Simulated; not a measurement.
**Step by step: formation energy of the neutral Cu_Zn + Zn_Cu in ZnCu2SnS4 (I-4)**

Consider the formation energy of the neutral Cu_Zn + Zn_Cu in ZnCu2SnS4 (I-4). Reaction: 8 ZnCu2SnS4 (I-4) → cell A.

A: a supercell of 64 sites of ZnCu2SnS4 (I-4) with Zn on a Cu site (4 S at 2.34–2.38 Å); Cu on a Zn site (4 S at 2.30–2.33 Å); the closest two of these centres are 3.9 Å apart; spin state with PBE: run without spin.

Setting: static, neutral cells (PAW) whose structures rest at the PBE level. The program runs with its default PAW set. Other levels take these structures. The lattices are those relaxed with PBE, so at other levels the solids can be strained, which adds to the spread. Larger cells are relaxed from a start prepared with the learned potential CHGNet till forces fall under 0.03 eV/Å, which some starts already meet. A dispersion term (D3(BJ), or D4 for r2SCAN) was computed beside these levels and is taken off wherever the name lacks it. Space groups of crystals are read within 0.01 Å. Spin-orbit coupling is left out. The d electrons get no Hubbard U. Mesh and cell size may move defect energies by 0.1 eV or more.

Total energies of the cells in eV, at zero smearing width. They compare only within one column; the weights balance every element.

| cell | atoms | weight | PBE | PBE+D3(BJ) |
|---|---|---|---|---|
| A: ZnCu2SnS4:Cu_Zn + Zn_Cu | 64 | +1 | -209644.14678 | -209665.25094 |
| ZnCu2SnS4 (I-4) | 64 | −1 | -209644.34656 | -209665.44894 |

PBE: (-209644.14678) − (-209644.34656) = 0.200 eV.

PBE+D3(BJ): (-209665.25094) − (-209665.44894) = 0.198 eV.
